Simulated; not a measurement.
```xyz
24
Lattice="4.6854 0.0000 0.0000 -2.3427 4.0576 0.0000 0.0000 0.0000 46.0841" Properties=species:S:1:pos:R:3 pbc="T T T"
In     0.0000     0.0000     0.0042
Sb     0.0000     0.0000     2.8877
In     0.0000     5.4102     3.8492
Sb     0.0000     5.4102     6.7193
In     0.0000     2.7051     7.6797
Sb     0.0000     2.7051    10.5502
In     0.0000     0.0000    11.5152
Sb     0.0000     0.0000    14.3996
In     0.0000     2.7051    15.3655
Sb     0.0000     2.7051    18.2491
In     0.0000     0.0000    19.2105
Sb     0.0000     0.0000    22.0807
In     0.0000     5.4102    23.0410
Sb     0.0000     5.4102    25.9115
In     0.0000     2.7051    26.8766
Sb     0.0000     2.7051    29.7609
In     0.0000     5.4102    30.7269
Sb     0.0000     5.4102    33.6104
In     0.0000     2.7051    34.5719
Sb     0.0000     2.7051    37.4420
In     0.0000     0.0000    38.4024
Sb     0.0000     0.0000    41.2729
In     0.0000     5.4102    42.2379
Sb     0.0000     5.4102    45.1223
```

Calculation: PBE (plane waves to 420 eV, PAW). Spin–orbit coupling is left out; with elements this heavy it can move edges by tenths of an eV. Its k-point mesh 12×12×2, Fermi–Dirac width 0.01 eV.

Question: Which polytype is this, and how does it compare with the cubic form?

Answer: InSb 12R (hcch), stacking ACBABACBCBAC, hexagonality 50 %, space group R3m (a stacking that need not occur in nature); +5.4 meV/atom against 3C, layer spacing over a = 0.8196 (ideal 0.8165), PBE gap 0.00 eV.
